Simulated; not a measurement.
**ZnGeP2: response to strain**

Base system: ZnGeP2 in the chalcopyrite structure (space group I-42d, No. 122; a = 5.424 Å, c = 10.710 Å). Axes: x, y, z lie along a, b, c of the conventional cell.

Strains are applied to the cell and any free atomic positions relax.

Computed with DFT with PBEsol, PAW potentials and a 420 eV plane-wave cutoff, without spin-orbit coupling.

Notes on the quantities. energy relative to the base: free energy F.

| uniaxial strain ε_xx (%) | energy relative to the base (meV/atom) |
|---|---|
| -3 | 7.4 |
| -2.25 | 4.1 |
| -1.5 | ? |
| -0.75 | 0.5 |
| 0 | 0.0 |

Problem. Fit ΔE = Aε² + Bε³ (ε in %) to the rows shown and predict the withheld row.

Solution. Least squares on the printed values gives A = 0.789 and B = -0.011 meV/atom (largest residual 0.1 meV/atom); this predicts 1.8 meV/atom, and the run gives 1.8 meV/atom, in agreement.

No phonon test of stability was made.
